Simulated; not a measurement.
Base system: PbTe in the rock salt structure (space group Fm-3m, No. 225; a = 6.4420 Å).

Method: Kohn–Sham DFT with the PBEsol functional, run with PAW and 420 eV plane waves, spin-orbit coupling left out.

One change was made to it. Results:

```tsv
quantity	base	after
volume per atom	33.42 Å³	35.14 Å³
band gap	0.65 eV	0.75 eV
electron mass (principal values)	0.098, 0.098, 0.26 mₑ (at L)	0.10, 0.10, 0.29 mₑ (at L)
```

Q: What was done to the base?
A) pressure 0.3 GPa
B) pressure −2 GPa
C) pressure −1 GPa
D) pressure 7.5 GPa

A: B, pressure −2 GPa. For comparison, the band gap in the other runs: pressure 7.5 GPa gives 0.32 eV; pressure 0.3 GPa gives 0.63 eV; pressure −1 GPa gives 0.70 eV.

Spin-orbit coupling, missing from the scalar runs, can matter with Pb and Te. Load acts through the strain it causes; cell and atoms are relaxed under it. Effective masses come from finite differences of ±0.01 Å⁻¹. Whether these cells are dynamically stable was not tested. No other phases were tried under pressure.
